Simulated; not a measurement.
Substrate model: Si(100) 2x1 dimer surface, one row of 4 dimers, 5 layers, bottom layer H-capped and fixed, every top atom capped by H; cell 7.7 x 15.3 Å; about 5 Å thick over its heavy atoms, 24 atoms held; the lower dihydride is canted and the layers over it are shifted sideways by a few tenths of an Å, alike in all states. All values below come from PBE-D3(BJ) (plane waves to 420 eV, PAW). Sampling: 2x1x1 k points. The slab states were run without spin polarisation. Slab thickness, cell and mesh are as stated and are not converged limits. Energies are static: no zero-point or thermal part. Relaxed states are local minima reached from one prepared geometry each.

One SiCl4 a cell is brought to Si(100)-2x1:H. Relaxed result near the molecule:

```
atom    x (Å)  y (Å)   z (Å)
------  -----  -----  ------
H(60)   4.558  8.293   8.993
H(61)   8.864  8.294   9.003
Si(a0)  6.416  8.256  11.413
Cl(a1)  6.732  6.597  10.273
Cl(a2)  6.722  9.950  10.322
Cl(a3)  7.721  8.237  12.978
Cl(a4)  4.503  8.240  12.111
```

What is the adsorption energy against the free SiCl4 and the slab before, and how much of it is dispersion?

-0.37 eV (negative: bound); the D3 term gives -0.44 eV of it. Its closest contact to the surface is Cl(a1) to H(61) at 3.01 Å; no covalent or hydrogen bond holds it, so it is physisorbed.
